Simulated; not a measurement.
Consider KZnF3 in the cubic perovskite structure (space group Pm-3m, No. 221; a = 4.052 Å).

Method: PBEsol, PAW, cutoff 420 eV, scalar-relativistic without spin-orbit coupling.

One change was made to it. Results:

The volume per atom shrinks by 0.45 Å³, from 13.31 Å³ to 12.86 Å³; the gap character becomes indirect, M → Γ (base: indirect, R → Γ); the band gap grows by 0.09 eV, from 3.71 eV to 3.80 eV; the smallest direct gap increases by 0.29 eV, from 5.52 eV to 5.81 eV.

**Question.** What was done to the base?
A) pressure −2 GPa
B) pressure 3 GPa
C) pressure 0.7 GPa
D) pressure −1 GPa

**Answer.** B, pressure 3 GPa. For comparison, the band gap in the other runs: pressure −2 GPa gives 3.64 eV; pressure 0.7 GPa gives 3.73 eV; pressure −1 GPa gives 3.68 eV.

Load acts through the strain it causes; cell and atoms are relaxed under it. Whether these cells are dynamically stable was not tested. Many cubic perovskites are stable only at high temperature; tilts and polar distortions were not tested.
